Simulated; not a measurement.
AlAs in the zinc blende structure; conventional cell a = 5.6288 Å, b = 5.6288 Å, c = 5.6288 Å, α = 90.00°, β = 90.00°, γ = 90.00°.

Dynamical quadrupoles are not included, which affects long acoustic waves in this non-centrosymmetric crystal.

Problem. What linear thermal expansion coefficient does quasi-harmonic lattice dynamics on the program, LDA functional, plane-wave PAW give at 600 K, and what isobaric heat capacity per mole of formula units and Grüneisen parameter?

Solution. α = 5.3 × 10⁻⁶ K⁻¹; C_P = 48.6 J/(mol K); γ = 0.62. Whether this phase is the stable one at each condition was not tested.
